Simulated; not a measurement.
```
Ca5ScF12
1.0
    2.71957     5.43914     2.71957
    2.71957    -5.43914     2.71957
    5.43914     2.71957    -2.71957
Sc Ca F
1 5 12
Direct
  0.16668   0.50004   0.66530
  0.00123   0.00229   0.99659
  0.33215   0.99791   0.33407
  0.66672   0.99998   0.66532
  0.50222   0.49994   0.99803
  0.83136   0.50022   0.33254
  0.53443   0.62373   0.66827
  0.37525   0.12578   0.99821
  0.70777   0.12568   0.33215
  0.04470   0.13075   0.66248
  0.88143   0.62465   0.99452
  0.20672   0.61975   0.33638
  0.28885   0.86924   0.66829
  0.12681   0.38057   0.99418
  0.45159   0.37544   0.33638
  0.79940   0.37630   0.66218
  0.62577   0.87453   0.99837
  0.95815   0.87443   0.33251
```

Spin-polarised, with starting moments of sign Sc+ Ca0 Ca0 Ca0 Ca0 Ca0 F+ F0 F0 F+ F+ F+ F+ F+ F+ F+ F0 F0.

Level of theory: r2SCAN (PAW, spin-orbit coupling left out). k-mesh 5×4×5 (Γ-centred); smearing 0.01 eV (Fermi–Dirac).

Question: What is the computed gap of the supercell?

Answer: 0.48 eV.

Question: What is the computed pressure?

Answer: -1.5 GPa.

The magnetic state is the one reached from the starting moments; the real material's order can differ, and small cells can't hold many antiferromagnetic ones. In so small a cell the defect repeats every few ångströms: this is an ordered compound, not a dilute defect. The cell was made from CaF2 in the fluorite structure (space group Fm-3m, No. 225) by this change: Sc on a Ca site. The defect cell is spin-polarised and ends with 1.0 μB.
